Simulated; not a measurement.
**CdF2: pressure series**

Base system: CdF2 in the fluorite structure (space group Fm-3m, No. 225; a = 5.384 Å).

Cell and atoms are relaxed at each pressure.

Calculations: DFT with PBEsol, PAW potentials and a 420 eV plane-wave cutoff, no spin-orbit coupling.

```csv
pressure (GPa),band gap (eV)
-2,2.88
-1,2.91
0,2.94
0.9,2.97
2.1,?
4.5,3.07
9,3.19
15,3.32
```

Fit E_g = E₀ + αP + βP² to the rows shown and predict the withheld row.

Least squares on the printed values gives E₀ = 2.94 eV, α = 30.6 meV/GPa, β = -0.35 meV/GPa² (largest residual 0.00 eV); this predicts 3.00 eV, and the run gives 3.01 eV, in agreement.

Load acts through the strain it causes; cell and atoms are relaxed under it. Whether these cells are dynamically stable was not tested. No other phases were tried under pressure.
